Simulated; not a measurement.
Consider the following.

```xyz
2
Lattice="3.9630 0.0000 0.0000 0.0000 5.6046 0.0000 0.0000 0.0000 15.0000" Properties=species:S:1:pos:R:3 pbc="T T T"
Te     2.9723     5.8254     7.5000
Be     0.9908     1.1804     7.5000
```

No spin polarisation.

The values are results of PBEsol, no spin-orbit coupling, not measurements. Settings: 8×6×1 k-points, 0.05 eV Fermi–Dirac smearing. The cell is a slab with vacuum along z.

### Question
What is the computed band gap?

### Answer
1.76 eV.

### Question
Predict the gap character.

### Answer
Direct, at the in-plane zone corner (1/2, 1/2, 0) of the cell shown.

Spin-orbit coupling, missing from the scalar runs, can matter with Te. Whether these cells are dynamically stable was not tested. The cell was made from BeTe in the zinc blende structure (space group F-43m, No. 216) by this change: a free-standing slab of 1 layer (2 atoms, 2 a layer) is cut normal to [110], with 15 Å of vacuum and the in-plane cell held at bulk.
